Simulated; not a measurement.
SnS (F-43m, No. 216, 2 atoms in the cell; start mp-10013; another space group than a measured phase of this formula), treated with PBE0 form with 20 % exact exchange (PAW).

Numerical settings: plane-wave cutoff 460 eV, 8×8×8 k mesh, Fermi–Dirac smearing 0.01 eV, scalar-relativistic PAW data made under PBE.

Cell (relaxed with PBEsol):

```cif
data_SSn
_chemical_formula_sum 'Sn1 S1'
_space_group_name_H-M_alt 'P 1'
_space_group_IT_number 1
_cell_length_a 4.53857
_cell_length_b 4.53857
_cell_length_c 4.53857
_cell_angle_alpha 60.000
_cell_angle_beta 60.000
_cell_angle_gamma 60.000
loop_
_space_group_symop_operation_xyz
  'x, y, z'
loop_
_atom_site_label
_atom_site_type_symbol
_atom_site_fract_x
_atom_site_fract_y
_atom_site_fract_z
_atom_site_occupancy
Sn1 Sn 0.00000 0.00000 0.00000 1
S1 S 0.25000 0.25000 0.25000 1
```

Q: Predict the band gap, smallest direct gap on the k points sampled and Γ–Γ gap.

A: 
- band gap: 0.76 eV (on the SCF k mesh)
- smallest direct gap on the k points sampled: 1.50 eV
- Γ–Γ gap: 5.65 eV

Note: cell and atoms aren't relaxed at this level (pressure 1.5 GPa).

Spin–orbit coupling is not included.

The computed numbers hold no vibrational or temperature effects.

It cost around 3 core-minutes (rough) of CPU time.

A start named mp-… is a Materials Project structure, which need not be a measured phase.

The program is an electronic-structure code.
